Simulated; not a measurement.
A set of related cells and their work function (top / bottom face where they differ).

Cell A: a slab of Au (fcc, Fm-3m) cut along (111), 9 atoms, hexagonal cell of 2.94 Å (7.5 Å²), symmetry P-3m1, 19.2 Å thick under 16 Å of vacuum, in-plane vectors held at the crystal's; planes from bottom to top: Au × 9; all atoms within 0.5 Å of the crystal's sites, so no reconstruction; spin state with PBE: run without spin, k-point mesh 18×18×1.
```
CELL_PARAMETERS angstrom
      2.94026     0.00000     0.00000
      1.47013     2.54634     0.00000
      0.00000     0.00000    35.20571
ATOMIC_POSITIONS crystal
  Au 0.33333 0.33333 0.22726
  Au 0.66667 0.66667 0.29618
  Au 0.00000 0.00000 0.36394
  Au 0.33333 0.33333 0.43194
  Au 0.66667 0.66667 0.50000
  Au 0.00000 0.00000 0.56806
  Au 0.33333 0.33333 0.63606
  Au 0.66667 0.66667 0.70382
  Au 0.00000 0.00000 0.77274
```

Cell B: a slab of Au (fcc, Fm-3m) cut along (110), 11 atoms, rectangular cell of 4.16 × 2.94 Å (12.2 Å²), symmetry Pmmm, 14.5 Å thick under 16 Å of vacuum, in-plane vectors held at the crystal's; planes from bottom to top: Au × 11; all atoms within 0.5 Å of the crystal's sites, so no reconstruction; spin state with PBE: run without spin, k-point mesh 11×16×1.
```
Au
1.0
    4.15816     0.00000     0.00000
    0.00000     2.94026     0.00000
    0.00000     0.00000    30.70131
Au
11
Cartesian
  0.00000   0.00000   8.12241
  2.07908   1.47013   9.39639
  0.00000   0.00000  10.98453
  2.07908   1.47013  12.40485
  0.00000   0.00000  13.89039
  2.07908   1.47013  15.35065
  0.00000   0.00000  16.81092
  2.07908   1.47013  18.29645
  0.00000   0.00000  19.71678
  2.07908   1.47013  21.30492
  0.00000   0.00000  22.57889
```

Cell C: a slab of Au (fcc, Fm-3m) cut along (110), 23 atoms, rectangular cell of 8.32 × 2.94 Å (24.5 Å²), symmetry Pmm2, 15.8 Å thick under 16 Å of vacuum, in-plane vectors held at the crystal's; planes from bottom to top: Au2 × 11 | Au; Au missing from the crystal's sites; spin state with PBE: run without spin, k-point mesh 6×16×1.
```
Au
1.0
    8.31632     0.00000     0.00000
    0.00000     2.94026     0.00000
    0.00000     0.00000    32.17144
Au
23
Direct
  0.24973   0.50000   0.25237
  0.75027   0.50000   0.25237
  0.00000   0.00000   0.29201
  0.50000   0.00000   0.29182
  0.25031   0.50000   0.34138
  0.74969   0.50000   0.34138
  0.00000   0.00000   0.38552
  0.50000   0.00000   0.38564
  0.25008   0.50000   0.43182
  0.74992   0.50000   0.43182
  0.00000   0.00000   0.47704
  0.50000   0.00000   0.47728
  0.24902   0.50000   0.52291
  0.75098   0.50000   0.52291
  0.00000   0.00000   0.56878
  0.50000   0.00000   0.56768
  0.24204   0.50000   0.61442
  0.75796   0.50000   0.61442
  0.00000   0.00000   0.66566
  0.50000   0.00000   0.65523
  0.24590   0.50000   0.70662
  0.75410   0.50000   0.70662
  0.50000   0.00000   0.74295
```

All numbers come from an electronic-structure code, plane waves with PAW, its PAW set soft_1, cutoff 420 eV. The structures are at rest with PBE, within the held lattices. Neutral cells; Fermi-Dirac smearing of at most 0.10 eV in the solids, energies taken to zero width. Larger cells are relaxed from a start prepared with the learned potential CHGNet till forces fall under 0.03 eV/Å, which some starts already meet. No structure search was made; lower ones may exist. Spin-orbit coupling is left out. No correction for cell size. A dispersion term ran beside these levels; it doesn't touch the electrons. Vacuum level less Fermi level; the slabs are metallic.

### Question
Give the work function (top / bottom face where they differ) (eV) at the level PBE, cell by cell.

### Answer
```csv
cell,PBE
A,5.18
B,4.95
C,5.02 / 4.96
```

With PBE the top face's value is lowest for B and highest for A.
